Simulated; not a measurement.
Starting geometry of a relaxation of a model of amorphous Ga$_{24}$O$_{39}$W, as a machine-learned potential (CHGNet) left it. It is a model cell: composition and starting density were chosen by hand, and all elements were melted together.

```
Ga24WO39
1.0
    9.29345     0.00000     0.00000
    0.00000     9.29345     0.00000
    0.00000     0.00000     9.29345
Ga O W
24 39 1
Direct
  0.42009   0.25128   0.52301
  0.22871   0.98753   0.26181
  0.94388   0.82053   0.37896
  0.78776   0.11254   0.92519
  0.24112   0.71425   0.12170
  0.95231   0.50400   0.23021
  0.45725   0.26347   0.16141
  0.49506   0.92956   0.68695
  0.32829   0.58201   0.73637
  0.27773   0.48514   0.38791
  0.64744   0.68342   0.57316
  0.98362   0.55272   0.56866
  0.99765   0.89558   0.74769
  0.55626   0.91636   0.08320
  0.31615   0.03296   0.92106
  0.11376   0.26636   0.04102
  0.99435   0.24562   0.69385
  0.05082   0.54952   0.90069
  0.91779   0.15066   0.24980
  0.62776   0.00129   0.37481
  0.81636   0.73972   0.02882
  0.56297   0.61667   0.23143
  0.72958   0.36568   0.45575
  0.21001   0.02718   0.57938
  0.84694   0.52553   0.98515
  0.61457   0.20392   0.47508
  0.07066   0.34118   0.85338
  0.95232   0.75593   0.87884
  0.11183   0.82303   0.24802
  0.35936   0.30755   0.33096
  0.31538   0.21154   0.01522
  0.32828   0.91007   0.09365
  0.08142   0.52581   0.39475
  0.75107   0.93545   0.01557
  0.85550   0.70111   0.52715
  0.68070   0.28289   0.88393
  0.61385   0.67485   0.02659
  0.83704   0.99681   0.34320
  0.39613   0.10946   0.66559
  0.50173   0.96633   0.88449
  0.33753   0.99394   0.42135
  0.92077   0.18206   0.05236
  0.11775   0.14878   0.22621
  0.58149   0.82358   0.26286
  0.12296   0.58752   0.70327
  0.05732   0.88928   0.55183
  0.87194   0.38519   0.60103
  0.44633   0.73016   0.65916
  0.35575   0.44408   0.57149
  0.45035   0.47301   0.85767
  0.10044   0.45948   0.10751
  0.18278   0.97344   0.78893
  0.23433   0.64774   0.93779
  0.69001   0.57421   0.74496
  0.85037   0.33949   0.29685
  0.89070   0.07525   0.75560
  0.56373   0.09694   0.19330
  0.63955   0.89729   0.55479
  0.57377   0.42567   0.12368
  0.35690   0.61532   0.25502
  0.86428   0.68607   0.22529
  0.62351   0.54084   0.42155
  0.12453   0.20392   0.55663
  0.64116   0.47800   0.91334
```

Computed with PBE, scalar-relativistic without spin-orbit coupling (plane waves to 420 eV, PAW). Sampling: the zone centre alone; Fermi-Dirac width 0.02 eV; no spin polarisation. The cell may change its shape at fixed volume.

Cut-offs for bonds: Ga-Ga 2.68 Å, Ga-O 2.36 Å, Ga-W 2.86 Å, O-O 1.58 Å, O-W 2.51 Å, W-W 3.04 Å. Two cations that share two anions don't count as bonded, nor two that share one unless they lie closer than Ga-Ga 2.61 Å, Ga-W 2.78 Å, W-W 2.95 Å.

Task: What does the relaxation do?

Result: The energy falls by 14 meV/atom in 17 steps, and the largest force component goes from 1.09 to 0.012 eV/Å. The calculation finished and met its thresholds. Stress components of up to 1.2 GPa stay. Mean coordination at one set of cut-offs (metal atoms count anions alone where O, N, F or Cl are present): Ga 4.46 to 4.50, O 2.90 to 2.92, W 6.00 to 6.00.

Task: Which 12 atoms move most, and how (Å, apart from the cell's own change and a common shift)?

Result: 
| atom | dx | dy | dz |
|---|---|---|---|
| O25 | -0.30 | -0.11 | 0.27 |
| Ga9 | 0.12 | -0.12 | -0.32 |
| Ga18 | 0.30 | 0.11 | -0.06 |
| Ga1 | -0.03 | -0.25 | -0.18 |
| O41 | -0.03 | 0.26 | 0.12 |
| O53 | -0.01 | 0.25 | 0.10 |
| O49 | -0.02 | -0.17 | -0.17 |
| Ga6 | -0.14 | -0.02 | -0.17 |
| O43 | -0.01 | 0.20 | 0.07 |
| Ga10 | -0.10 | -0.12 | -0.14 |
| O52 | -0.13 | 0.12 | 0.10 |
| O29 | 0.07 | 0.14 | 0.13 |
